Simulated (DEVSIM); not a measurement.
System: illuminated In0.49Ga0.51P p-on-n cell, one wavelength, at 300 K.

```
layer (left to right)       material  thickness (μm)  Nd (cm⁻³)  Na (cm⁻³)  τn (s)   τp (s)  absorption coefficient (cm⁻¹)
---------------------  -------------  --------------  ---------  ---------  ------  -------  -----------------------------
1                      In0.49Ga0.51P           0.250          -     2.4e18    1e-9  3.4e-10                          22000
2                      In0.49Ga0.51P           0.840     8.3e16          -  1.6e-9   1.6e-9                          22000
```

Left contact: ohmic, minority electron recombination velocity 4e6 cm/s. Right contact: ohmic, minority hole recombination velocity 20 cm/s. Voltage is applied to the left contact. Recombination: SRH at mid-gap, radiative, Auger. Light enters at the left, 8.7e17 photons cm⁻² s⁻¹, one pass, no reflection. Mobility is μmin + (μ − μmin)/(1 + (N/Nref)^α).

This is a model device: material constants are rounded textbook-type values typed into the input, and sizes, dopings and lifetimes were drawn at random. Values at 300 K.

```
parameter      In0.49Ga0.51P
-------------  -------------
gap (eV)                1.89
affinity (eV)              4
permittivity            11.8
Nc (cm⁻³)               9e17
Nv (cm⁻³)             1.3e19
μn (cm²/Vs)             1500
μp (cm²/Vs)               80
μn,min                   400
μp,min                    15
Nref,n                  2e16
Nref,p                1.5e17
αn                       0.7
αp                       0.8
B (cm³/s)              1e-10
Cn (cm⁶/s)             3e-30
Cp (cm⁶/s)             3e-30
```

Simulated with DEVSIM: 1D drift-diffusion, Boltzmann statistics, complete ionisation; no tunnelling, impact ionisation, image-force lowering or self-heating.

**Question.** Give the dark reverse current.

**Answer.** 
| V (V) | J (A/cm²) |
|---|---|
| -0.04 | -1.0e-14 |
| -0.10 | -2.1e-14 |
| -0.20 | -3.5e-14 |
| -0.30 | -4.9e-14 |
| -0.40 | -6.2e-14 |
| -0.60 | -8.7e-14 |
| -0.80 | -1.1e-13 |
| -1.00 | -1.3e-13 |
| -1.30 | -1.6e-13 |
| -1.60 | -1.9e-13 |
| -2.00 | -2.3e-13 |
